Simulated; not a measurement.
## MgNi3C in the anti-perovskite structure (space group Pm-3m, No. 221; non-magnetic)

```
CELL_PARAMETERS angstrom
      3.77217     0.00000     0.00000
      0.00000     3.77217     0.00000
      0.00000     0.00000     3.77217
ATOMIC_POSITIONS crystal
  Mg 0.00000 0.00000 0.00000
  Ni 0.00000 0.50000 0.50000
  Ni 0.50000 0.00000 0.50000
  Ni 0.50000 0.50000 0.00000
  C  0.50000 0.50000 0.50000
```

All numbers come from an electronic-structure code, PBEsol, PAW, cutoff 420 eV, no spin-orbit coupling. k-mesh 12×12×12 (Γ-centred); smearing 0.05 eV (Fermi–Dirac).

```yaml
volume_per_atom: 10.74 Å³
density: 6.57 g/cm³
band_gap: zero
total_energy: -3914.898 eV/atom (σ→0; compares only within this code and set-up)
```

Stability against distortions was not tested. Starting moments died away, wholly or in part, for the base; another magnetic solution may exist. All final runs are without spin polarisation.
